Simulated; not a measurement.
A structure of ZrSe2 on ZrSe2 (ZrSe2 octahedral (1T); facing atoms over hollows or bridges) off equilibrium:

```yaml
crystal:
  lattice:
    - [3.75505, 0.00000, 0.00000]
    - [-1.87752, 3.25197, 0.00000]
    - [0.00000, 0.00000, 27.42000]
  atoms:
    - { symbol: Se, position: [0.66667, 0.33333, 0.32823] }
    - { symbol: Zr, position: [0.00000, 0.00000, 0.38585] }
    - { symbol: Se, position: [0.33333, 0.66667, 0.44347] }
    - { symbol: Se, position: [0.66667, 0.33333, 0.55653] }
    - { symbol: Zr, position: [0.33333, 0.66667, 0.61415] }
    - { symbol: Se, position: [0.00000, 0.00000, 0.67177] }
```

The numbers are results of PBE+D3(BJ) (plane waves to 420 eV, PAW), not measurements. Spin–orbit coupling is left out. Its k-point mesh 9×9×1, Fermi–Dirac width 0.01 eV. A dipole correction is on.

**Question.** What forces act on the atoms (eV/Å, in the order given)?

**Answer.** 
| atom | Fx | Fy | Fz |
|---|---|---|---|
| Se1 | 0.000 | 0.000 | -0.134 |
| Zr2 | 0.000 | 0.000 | 0.044 |
| Se3 | 0.000 | 0.000 | 0.149 |
| Se4 | 0.000 | 0.000 | -0.157 |
| Zr5 | 0.000 | 0.000 | -0.028 |
| Se6 | 0.000 | 0.000 | 0.126 |
